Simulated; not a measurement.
End structure of the (115) surface of silicon, 2 pairs of surface atoms bonded, Ge on one of 6 atoms under the surface, H on every dangling bond (bottom of the slab: built like the top, H on every dangling bond, free):

```
CELL_PARAMETERS angstrom
      7.73575     0.00000     0.00000
      1.93394    10.04903     0.00000
      0.00000     0.00000    31.50000
ATOMIC_POSITIONS crystal
  Si 0.09165 0.00405 0.30824
  Si 0.40482 0.00173 0.30780
  Si 0.43716 0.21765 0.32908
  Si 0.95415 0.22092 0.32963
  Si 0.18390 0.63395 0.34185
  Si 0.49749 0.63228 0.34116
  Si 0.52306 0.85046 0.36186
  Si 0.05047 0.85217 0.36220
  Si 0.18505 0.26803 0.37231
  Si 0.68597 0.25264 0.36858
  Si 0.62500 0.47753 0.39385
  Si 0.13435 0.48749 0.39695
  Si 0.27743 0.89297 0.40739
  Si 0.77758 0.88548 0.40052
  Si 0.72298 0.10774 0.42796
  Si 0.22118 0.11569 0.42977
  Si 0.37543 0.51724 0.43889
  Si 0.86634 0.52026 0.43587
  Si 0.81365 0.74192 0.46113
  Si 0.31575 0.74021 0.46365
  Si 0.46296 0.14815 0.47076
  Si 0.96296 0.14815 0.47076
  Si 0.90741 0.37037 0.49582
  Si 0.40741 0.37037 0.49582
  Si 0.55556 0.77778 0.50418
  Si 0.05556 0.77778 0.50418
  Si 0.00000 0.00000 0.52924
  Si 0.50000 0.00000 0.52924
  Si 0.64908 0.40597 0.53885
  Si 0.14744 0.40806 0.53630
  Si 0.08941 0.63062 0.56092
  Si 0.59286 0.62740 0.56376
  Si 0.73988 0.04130 0.57206
  Si 0.24181 0.03265 0.57025
  Si 0.18604 0.25541 0.59267
  Si 0.68597 0.26326 0.59957
  Ge 0.83609 0.67076 0.60715
  Si 0.32771 0.66103 0.60327
  Si 0.27774 0.88089 0.62787
  Si 0.77563 0.90022 0.63219
  Si 0.94097 0.29694 0.63841
  Si 0.41332 0.29599 0.63787
  Si 0.28130 0.51389 0.65851
  Si 0.96918 0.51286 0.66040
  Si 0.02624 0.93144 0.67141
  Si 0.50769 0.92906 0.67083
  Si 0.37093 0.14566 0.69223
  Si 0.05854 0.14692 0.69274
  H  0.03085 0.96643 0.26541
  H  0.48204 0.96381 0.26477
  H  0.41325 0.31049 0.29155
  H  0.93140 0.31346 0.29205
  H  0.12366 0.59494 0.29911
  H  0.57045 0.59792 0.29748
  H  0.34388 0.55289 0.70101
  H  0.89712 0.54650 0.70418
  H  0.04955 0.83726 0.70860
  H  0.53153 0.83586 0.70824
  H  0.43256 0.18385 0.73491
  H  0.98002 0.18609 0.73556
```

Slab: 60 atoms, 15.2 Å thick at the start with caps and adatoms; k 4x3x1, smearing 0.025 eV, dipole-corrected; 8 atoms held, the rest relaxed; no symmetry held; no spin, no spin-orbit, no U. In PBE it is, or lies within 0.01 eV a 1x1 cell of, the lowest of the 3 structures of its composition computed so far; subsurface sites and larger cells were not tried.

Question: Predict the highest filled level below the top vacuum level from PBE.

Answer: 4.95 eV

Question: Predict the gap of the slab on its k-mesh from PBE.

Answer: 1.20 eV
